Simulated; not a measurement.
# Ge under a change: x(Cd) = 0.25, 4 atoms, P-4m2

Consider Ge in the diamond structure (space group Fd-3m, No. 227; a = 5.762 Å).

The other end (x = 1) is Cd in the diamond structure (space group Fd-3m, No. 227; a hypothetical phase, not in the database extracts checked): 37.50 Å³/atom, gap zero; this end may not be an ambient phase.

One thing is altered: a fraction x = 0.25 of the Ge sites is given to Cd, ordered in a cell of 4 atoms (starting symmetry P-4m2) and fully relaxed.

Level of theory: DFT with PBE, PAW potentials and a 420 eV plane-wave cutoff, no SOC, earlier PAW set. Γ-centred 12×12×7 mesh, Fermi–Dirac width 0.05 eV, for the changed cell.

```yaml
volume_per_atom: 26.18 Å³ (base 23.92 Å³)
shortest_interatomic_distance: 2.457 Å (base 2.495 Å)
band_gap: zero (base zero)
mixing_energy: "+0.10 eV/atom (to 0.01 eV only: unlike meshes or grids) (against an end that may be hypothetical)"
```

Final structure:

```xyz
4
Lattice="3.9305 0.0000 0.0000 0.0000 3.9305 0.0000 0.0000 0.0000 6.7791" Properties=species:S:1:pos:R:3 pbc="T T T"
Cd     0.0000     0.0000     3.3895
Ge     1.9652     1.9652     0.0000
Ge     1.9652     0.0000     1.4749
Ge     0.0000     1.9652     5.3042
```

These are small ordered cells, not random alloys; other orderings at the same x differ. No phonon test of stability was made. All final runs are without spin polarisation. Under x(Cd) = 0.25, 4 atoms, P-4m2 the cell changed shape so far that it is another structure. The zero or small gap of Ge can change with the level of theory.
